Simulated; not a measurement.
Start from CaSe in the rock salt structure (space group Fm-3m, No. 225; a = 5.9579 Å). Axes: x, y, z lie along the cube axes.

Calculations: Kohn–Sham DFT with the PBE functional, run with PAW and 420 eV plane waves, scalar-relativistic without spin-orbit coupling.

For the base:

* **Valence-band top at Γ**: 0.00, 0.00, 0.00 eV
* **Band gap**: 2.08 eV

One thing is altered: tensile biaxial strain of 0.83 % in the plane normal to [111], as in epitaxy on a mismatched substrate; the out-of-plane cell vector and the atoms relax.

Task: Estimate the effect on the valence-band top at Γ, ratio −ε⊥/ε∥, band gap and hole mass.

Result: The valence-band top at Γ (three highest levels, from the VBM) becomes 0.00, -0.08, -0.08 eV (base: 0.00, 0.00, 0.00 eV); the ratio −ε⊥/ε∥ amounts to 0.71; the band gap shrinks by 0.03 eV to 2.05 eV; the hole mass is 0.20 mₑ out of plane, 0.75 mₑ in plane (at Γ).

Masses are band curvatures over ±0.01 Å⁻¹ around the edge. Stability against distortions was not tested.
